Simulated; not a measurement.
Consider Pd in the fcc (Cu type) structure (space group Fm-3m, No. 225; a = 3.908 Å).

The other end (x = 1) is Re in the fcc (Cu type) structure (space group Fm-3m, No. 225; a model cell): 14.75 Å³/atom, gap zero; this end may not be an ambient phase.

Method: r2SCAN, PAW, cutoff 500 eV, no SOC.

Now apply this change: Re replaces 50.0 % of the Pd, placed at random in a cell of 64 atoms and fully relaxed.

Estimate the effect on the mixing energy.

The mixing energy comes out as about +0.07 eV/atom, relative to fcc Pd and fcc Re.

Estimate the effect on the deviation of the volume from the linear.

The deviation of the volume from the linear (Vegard-type) interpolation comes out as -1.0 %.

Each composition is one random arrangement in one supercell; another draw would differ somewhat. Spin-orbit coupling, missing from the scalar runs, can matter with Re. All final runs are without spin polarisation. Pd has a high density of states at the Fermi level and may be magnetic at this level. This is not the structure that Re has at room temperature and ambient pressure.
